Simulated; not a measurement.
**A computed series for Sn: response to strain**

Start from Sn in the diamond structure (space group Fd-3m, No. 227; relaxed with 0.1 eV smearing).

```xyz
2
Lattice="0.0000 3.3281 3.3281 3.3281 0.0000 3.3281 3.3281 3.3281 0.0000" Properties=species:S:1:pos:R:3 pbc="T T T"
Sn     0.0000     0.0000     0.0000
Sn     1.6640     1.6640     1.6640
```

Cartesian axes are those of the cell as printed.

Strains are applied to the cell and any free atomic positions relax; under biaxial strain the out-of-plane vector relaxes too.

Calculations: PBE (PAW; 420 eV plane waves; no spin-orbit coupling).

Candidates:
(a) biaxial strain −2.50 %, plane normal [111], relaxed out of plane
(b) biaxial strain −0.42 %, plane normal [111], relaxed out of plane
(c) biaxial strain +0.42 %, plane normal [111], relaxed out of plane
(d) biaxial strain −0.83 %, plane normal [111], relaxed out of plane

Q: Order them by out-of-plane strain, highest first.

A: (a) biaxial strain −2.50 %, plane normal [111], relaxed out of plane (+1.41 %), (d) biaxial strain −0.83 %, plane normal [111], relaxed out of plane (+0.45 %), (b) biaxial strain −0.42 %, plane normal [111], relaxed out of plane (+0.21 %), (c) biaxial strain +0.42 %, plane normal [111], relaxed out of plane (-0.23 %)

No phonon test of stability was made.
